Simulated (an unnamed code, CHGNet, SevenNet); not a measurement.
C axis length of TeO₂ (P4₁2₁2, No. 92) at several levels of theory

No measured value is used here.

| level (code) | value (Å) |
|---|---|
| CHGNet-r²SCAN | 7.680 |
| SevenNet-0 | 7.603 |
| SevenNet-l3i5 | 7.618 |
| PBEsol (unnamed code) | 7.470 |
| r²SCAN (unnamed code) | 7.708 |

Cutoffs differ between the levels. The unnamed code's density-functional and Hartree–Fock values are scalar-relativistic unless marked +SOC, with PAW data made under PBE.

Machine-learned potentials (CHGNet-r²SCAN, SevenNet-0, SevenNet-l3i5) are trained on DFT data: a solid inside that data is no test of them.

The unnamed code is a first-principles code.
